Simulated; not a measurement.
**By hand: formation energy of SnSe (rock salt, Fm-3m) from the elements**

We look at the formation energy of SnSe (rock salt, Fm-3m) from the elements. Reaction: Se (P3₁21) + Sn (white tin) → SnSe (rock salt). The sign is products less reactants. The value is per atom of the solid.

SnSe (rock salt, Fm-3m), 2 atoms in the cell; this is a structure built by hand that this text hasn't matched to a measured one. Conventional cell: a = 5.977 Å, b = 5.977 Å, c = 5.977 Å, α = 90.00°, β = 90.00°, γ = 90.00°.

Method: PAW, neutral cells at 0 K with nuclei at rest, on structures from PBE+D3(BJ). The program runs with its default PAW set. Other levels take these structures. The lattices are those relaxed with PBE+D3(BJ), so at other levels the solids can be strained. Spin-orbit coupling is left out.

Total energies of the cells in eV, at zero smearing width. They compare only within one column; the weights balance every element.

```
cell              atoms  weight     r2SCAN+D4
----------------  -----  ------  ------------
SnSe (rock salt)      2      +3  -11517.85320
Se (P3₁21)            3      −1  -16434.67718
Sn (white tin)        2    −3/2  -12077.30681
```

r2SCAN+D4: 3 × (-11517.85320) − (-16434.67718) − 3/2 × (-12077.30681) = -2.922 eV; dividing by 6 atoms gives -0.49 eV/atom.

What follows from the r2SCAN+D4 value: A formula unit of SnSe has 2 atoms, so it forms with -0.4870 × 2 = -0.974 eV, or -94.0 kJ/mol at 96.485 kJ/mol per eV.
